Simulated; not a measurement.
Cell and atoms of amorphous Si80:

```xyz
80
Lattice="11.4654 0.0897 0.1138 0.0897 11.6423 0.4134 0.1138 0.4134 11.6186" Properties=species:S:1:pos:R:3 pbc="T T T"
Si     1.9451     6.1729    10.9100
Si     4.2336     3.8543    11.1742
Si     8.3702     8.6712     2.8590
Si     8.2840    10.2956     4.5505
Si     2.6510     6.3413     2.3946
Si     8.7611     6.6896     8.3091
Si     6.2875     2.4368     6.2404
Si    10.5672     7.9537     2.5009
Si     8.9523     7.1926     5.9098
Si     4.6509    11.4151     5.8119
Si     3.1139    10.4511     2.2869
Si     7.4402     0.9659     1.2003
Si     9.4820    11.6908     2.9245
Si    10.2113     9.9592     5.8987
Si     0.3085     5.8556     2.7728
Si     9.7975     1.3934     7.9737
Si     6.8623     6.7625     9.6666
Si    10.3151     4.2065     6.3089
Si     0.4114     4.4625     0.9034
Si    11.4379     7.1402    10.1562
Si     0.4997     5.4502     5.0988
Si     2.4360     8.4366     1.3075
Si     6.8054     8.2037     6.0613
Si    11.3230    11.9318     6.8514
Si     1.5666    11.0516     4.0130
Si     5.0809     1.4686     8.0122
Si     7.2106     3.2852     0.7755
Si     0.1628     1.2491     3.0102
Si    11.4527     2.3485     5.3010
Si     7.4959    10.4035     6.9901
Si     2.7611     1.1734     7.7499
Si     6.5936     5.2589     4.9198
Si     5.4669     7.6465     7.9702
Si    10.0644     5.2618     9.7061
Si     4.2664     4.6854     1.6756
Si     0.2652     9.1446     0.6227
Si     8.3677     6.1275     3.4778
Si     0.2943     9.0641     4.1902
Si     5.5003     8.0016     4.0883
Si     2.0205     8.9935     7.2678
Si     7.8491     4.2800     6.6826
Si     0.5951    10.6268    10.1480
Si     4.9056    10.2188     3.7523
Si     1.6939     2.8684     8.9833
Si     4.6420     5.4465     7.7905
Si     9.9439     8.0635    11.7618
Si     5.2423     1.9295     4.1647
Si     1.6125     7.5628     5.4563
Si     3.5704     6.7619     4.5044
Si     9.3003     9.0634     8.0899
Si     8.8601     3.8927     2.6384
Si     6.0868     0.5637    11.1847
Si     2.4681     2.2741    11.2030
Si     6.6533     4.5267     8.7716
Si     5.8635     2.6090     9.9713
Si     6.6366    11.7882     3.6751
Si     3.7961    11.9544    11.8705
Si     3.2481     3.0860     3.1723
Si     2.8858    11.1316     9.8411
Si     3.0260     4.7924     9.3732
Si     5.9327     7.9695    11.5189
Si     9.6583     1.2823     0.1904
Si     3.7373     9.0664     8.8818
Si     4.2343     4.7921     5.5999
Si    10.9315     3.4473     8.4436
Si     2.0999     3.6208     5.1467
Si     9.9820    11.8408    10.3840
Si     5.6544    10.7879     8.4383
Si     3.5839     7.9441    11.0309
Si     6.6554     7.2180     2.1548
Si     8.8837     9.7551    10.4073
Si    11.6006     9.0122     8.7149
Si     2.2220    11.2341     6.4120
Si     9.2990     1.9400     4.0263
Si     6.2528     3.8784     2.9013
Si     9.6738     3.7354     0.2716
Si    11.4344    11.4900     1.5791
Si     6.5891    10.0998    10.5849
Si     1.5252     2.5334     1.6286
Si     8.2249     1.0586     6.1603
```

Method: PBE, scalar-relativistic without spin-orbit coupling (plane waves to 420 eV, PAW).

Preparation: random packing, a CHGNet melt and quench, and a DFT relaxation. The hot cell started wider than the set density and was brought back towards it in steps. It is the lowest in DFT energy of 4 quenches. It is a model cell: composition and starting density were chosen by hand, and all elements were melted together. No dispersion term was used. A short ab initio anneal came between quench and relaxation. Its density started from a set value of 2.40 and ended at 2.41 g/cm³. The quench (nominally 58 K/ps over its main leg) was far faster than any real one, so the model tends to hold more defects than a real film. A cell of this size samples the disorder only roughly. Volume and shape were free in the relaxation. On a 2×2×2 Γ-centred mesh force components of up to 0.18 eV/Å stay, since the relaxation ran on one k-point at (1/4, 1/4, 1/4).

Neighbours within Si-Si 2.74 Å count as bonded.

Question: Give the coordination numbers, mean bond lengths and angles.

Answer: 
```yaml
Mean coordination of Si: 4.22 (2 with 3, 60 with 4, 16 with 5, 2 with 6)
Mean Si-Si bond: 2.416 Å (spread 0.075 Å, 169 counted)
Bond angle at Si: mean 106.3°, spread 19.9°
```

Question: What Bader charges do the atoms carry, from a run on one k-point at (1/4, 1/4, 1/4)?

Answer: Means (range): Si +0.00 e (-0.12 to +0.09).
```csv
atom,charge (e)
Si1,+0.03
Si2,-0.08
Si3,-0.08
Si4,+0.03
Si5,-0.02
Si6,-0.01
Si7,-0.01
Si8,+0.07
Si9,+0.09
Si10,-0.01
Si11,+0.03
Si12,-0.09
Si13,-0.06
Si14,+0.03
Si15,+0.01
Si16,+0.01
Si17,-0.04
Si18,+0.04
Si19,+0.05
Si20,-0.04
Si21,+0.05
Si22,-0.00
Si23,-0.01
Si24,-0.03
Si25,+0.03
Si26,+0.02
Si27,+0.03
Si28,-0.05
Si29,-0.08
Si30,-0.02
Si31,+0.03
Si32,+0.01
Si33,-0.02
Si34,-0.00
Si35,-0.01
Si36,-0.12
Si37,+0.00
Si38,+0.00
Si39,+0.06
Si40,+0.04
Si41,-0.02
Si42,-0.02
Si43,-0.10
Si44,+0.04
Si45,-0.01
Si46,-0.06
Si47,+0.03
Si48,+0.02
Si49,-0.01
Si50,-0.11
Si51,-0.06
Si52,+0.02
Si53,-0.00
Si54,+0.03
Si55,-0.00
Si56,+0.01
Si57,+0.02
Si58,-0.05
Si59,+0.01
Si60,+0.01
Si61,+0.08
Si62,-0.01
Si63,-0.05
Si64,+0.04
Si65,-0.01
Si66,+0.01
Si67,+0.04
Si68,+0.01
Si69,+0.03
Si70,+0.03
Si71,+0.02
Si72,-0.03
Si73,-0.00
Si74,+0.03
Si75,+0.01
Si76,+0.07
Si77,-0.01
Si78,-0.00
Si79,+0.07
Si80,+0.03
```
